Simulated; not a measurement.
```
CELL_PARAMETERS angstrom
      6.41409     0.00000     0.00000
     -3.20705     5.55477     0.00000
      0.00000     0.00000    27.28300
ATOMIC_POSITIONS crystal
  Ga 0.17428 0.34093 0.33489
  Ga 0.16666 0.82572 0.33489
  Ga 0.66667 0.33333 0.33881
  Ga 0.65907 0.83334 0.33489
  N  0.33174 0.16219 0.33233
  N  0.33333 0.66667 0.31828
  N  0.83781 0.16955 0.33233
  N  0.83045 0.66826 0.33233
  Cu 0.24496 0.05466 0.42164
  Cu 0.37789 0.47561 0.42843
  Cu 0.52439 0.90228 0.42843
  Cu 0.66667 0.33333 0.43344
  Cu 0.80971 0.75504 0.42164
  Cu 0.94534 0.19029 0.42164
  Cu 0.09772 0.62211 0.42843
  Cu 0.42610 0.28488 0.50607
  Cu 0.57398 0.71355 0.50412
  Cu 0.71512 0.14122 0.50607
  Cu 0.85878 0.57390 0.50607
  Cu 0.00000 0.00000 0.49959
  Cu 0.13957 0.42602 0.50412
  Cu 0.28645 0.86043 0.50412
  Cu 0.47619 0.09524 0.58240
  Cu 0.61905 0.52381 0.58240
  Cu 0.76190 0.95238 0.58125
  Cu 0.90476 0.38095 0.58240
  Cu 0.04762 0.80952 0.58125
  Cu 0.19048 0.23810 0.58125
  Cu 0.33333 0.66667 0.58054
  Cu 0.23810 0.04762 0.65994
  Cu 0.38095 0.47619 0.65958
  Cu 0.52381 0.90476 0.65958
  Cu 0.66667 0.33333 0.66081
  Cu 0.80952 0.76190 0.65994
  Cu 0.95238 0.19048 0.65994
  Cu 0.09524 0.61905 0.65958
```

The numbers are results of PBE+D3(BJ) (plane waves to 420 eV, PAW), not measurements. No spin–orbit coupling. Its k-point mesh 6×6×1, Fermi–Dirac width 0.05 eV. A dipole correction is on.

Q: Name the layers and their stacking, and give its binding and band alignment.

A: Cu-slab (√7×√7) on GaN-ML (2×2), started at parallel, shifted by (2/3,1/3) (GaN-ML a predicted or substrate-bound sheet, here free; layers strained to one cell); the local minimum reached from a spacing of 2.1 Å, and another start can end elsewhere.
- step of the vacuum level across the stack (top less bottom) = +0.52 eV
- in-plane strain of Cu-slab against the same thin slab relaxed alone = -2.6 %
- interaction energy of the frozen layers = -78.0 meV/Å²
- interaction energy without the D3 term at this geometry = -22.8 meV/Å²
- work functions of the lower and upper faces = 4.45 and 4.97 eV
- estimate of the barrier from a rigid shift of the sheet's edges = withheld, since binding this strong or this close can mix the sheet's bands with the metal's
- work function of the free Cu-slab face = 4.96 eV
- electron barrier by the Schottky–Mott rule, from the layers frozen as in the stack = 2.14 eV
